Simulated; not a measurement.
Starting geometry of a relaxation of a model of amorphous In₂₂WO₃₆, as a machine-learned potential (CHGNet) left it. It is a model cell: composition and starting density were chosen by hand, and all elements were melted together.

```
CELL_PARAMETERS angstrom
      9.39958     0.00000     0.00000
      0.00000     9.39958     0.00000
      0.00000     0.00000     9.39958
ATOMIC_POSITIONS crystal
  In 0.52257 0.89246 0.34083
  In 0.31699 0.81302 0.99791
  In 0.83732 0.33560 0.93827
  In 0.20335 0.14276 0.25237
  In 0.01232 0.69781 0.09923
  In 0.71092 0.59333 0.18597
  In 0.98434 0.87894 0.75048
  In 0.57314 0.38580 0.71189
  In 0.86902 0.98051 0.33336
  In 0.81018 0.61099 0.50531
  In 0.40299 0.73666 0.64339
  In 0.99647 0.41396 0.31087
  In 0.61511 0.27334 0.28321
  In 0.69795 0.04813 0.65774
  In 0.98137 0.22426 0.59854
  In 0.69272 0.69738 0.84232
  In 0.38227 0.11487 0.58118
  In 0.37809 0.48573 0.42976
  In 0.33395 0.44123 0.10114
  In 0.51938 0.10231 0.99554
  In 0.10163 0.56094 0.71340
  In 0.16744 0.79773 0.39101
  W  0.17330 0.20161 0.88268
  O  0.31489 0.52267 0.64433
  O  0.99452 0.44479 0.54238
  O  0.70960 0.20357 0.07573
  O  0.29226 0.04151 0.92090
  O  0.49535 0.30137 0.49978
  O  0.00111 0.65217 0.33731
  O  0.51387 0.48934 0.22952
  O  0.46764 0.74791 0.85285
  O  0.32028 0.34436 0.90340
  O  0.22330 0.38464 0.29983
  O  0.05801 0.91758 0.22321
  O  0.72432 0.77328 0.35162
  O  0.24043 0.64834 0.13159
  O  0.79442 0.74138 0.04679
  O  0.41516 0.21642 0.16631
  O  0.60924 0.59579 0.62210
  O  0.66044 0.47557 0.90378
  O  0.48231 0.91170 0.11931
  O  0.89545 0.66677 0.70632
  O  0.16621 0.79165 0.61750
  O  0.52184 0.16329 0.77031
  O  0.30419 0.00491 0.39320
  O  0.66950 0.07381 0.37737
  O  0.78025 0.26226 0.70281
  O  0.20368 0.20443 0.66731
  O  0.51393 0.93054 0.57769
  O  0.00115 0.18721 0.36183
  O  0.76316 0.44020 0.35423
  O  0.04049 0.37118 0.83585
  O  0.10421 0.21966 0.06814
  O  0.11003 0.74812 0.89631
  O  0.38102 0.71492 0.40859
  O  0.90674 0.99815 0.56003
  O  0.01243 0.09078 0.82525
  O  0.91778 0.47955 0.10563
  O  0.76275 0.90938 0.81496
```

Computed with PBE, scalar-relativistic without spin-orbit coupling (plane waves to 420 eV, PAW). Sampling: the zone centre alone; Fermi-Dirac width 0.02 eV; no spin polarisation. The cell may change its shape at fixed volume.

Neighbours within In-In 3.12 Å, In-W 3.08 Å, In-O 2.58 Å, W-W 3.04 Å, W-O 2.51 Å, O-O 1.58 Å count as bonded. Two cations that share two anions don't count as bonded, nor two that share one unless they lie closer than In-In 3.04 Å, In-W 3.00 Å, W-W 2.95 Å.

Q: What does the relaxation do?

A: The energy falls by 7 meV/atom in 10 steps, and the largest force component goes from 0.71 to 0.018 eV/Å. The run converged. Stress components of up to 0.6 GPa stay. Mean coordination at one set of cut-offs (metal atoms count anions alone where O, N, F or Cl are present): In 5.50 to 5.45, W 6.00 to 6.00, O 3.53 to 3.50.

Q: Which 12 atoms move most, and how (Å, apart from the cell's own change and a common shift)?

A: 
```
atom     dx     dy     dz
----  -----  -----  -----
O46    0.01  -0.02  -0.30
O31    0.07   0.14  -0.07
O26   -0.08   0.08  -0.12
In14   0.01  -0.03   0.15
O57   -0.08   0.06   0.10
O41   -0.11   0.00  -0.02
O49    0.07   0.05  -0.08
In2   -0.02  -0.07  -0.08
O48   -0.05  -0.09   0.04
In11   0.10   0.02  -0.03
O59    0.05   0.04   0.08
O53    0.08   0.05   0.02
```
